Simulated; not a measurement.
Band offset of ZnS/ZnSe (001) on ZnS by the potential line-up, from a (001) superlattice of 6 double layers of ZnS and 4 of ZnSe (both in the zinc blende type), in-plane lattice that of ZnS; the cell holds Zn10S6Se4. Offsets are the edge of ZnSe less that of ZnS.

Levels used, each named beside its values: PBE (plane waves to 420 eV, PAW); r2SCAN (plane waves to 500 eV, PAW); HSE06 (plane waves to 420 eV, PAW). Geometries and values that name no level are of the first. No spin–orbit coupling; PBE gaps are too small against experiment. Its k-point mesh 6×6×1, Fermi–Dirac width 0.01 eV. HSE06 ran on meshes of its own (5×5×4); its edges and gaps are taken over the mesh and over extra points off it, mostly where PBE has its edges.

| quantity (eV) | ZnS | ZnSe |
|---|---|---|
| valence edge over the bulk's mean potential (HSE06) | 1.463 | 1.304 |
| conduction edge over the same (HSE06) | 4.689 | 3.562 |

In the superlattice the mean electrostatic potential energy in ZnSe lies +0.909 eV against that in ZnS (PBE).

Question: Work out the offsets.

Answer: Valence: 1.304 − (1.463) + (+0.909) = +0.75 eV. Conduction: 3.562 − (4.689) + (+0.909) = -0.22 eV.
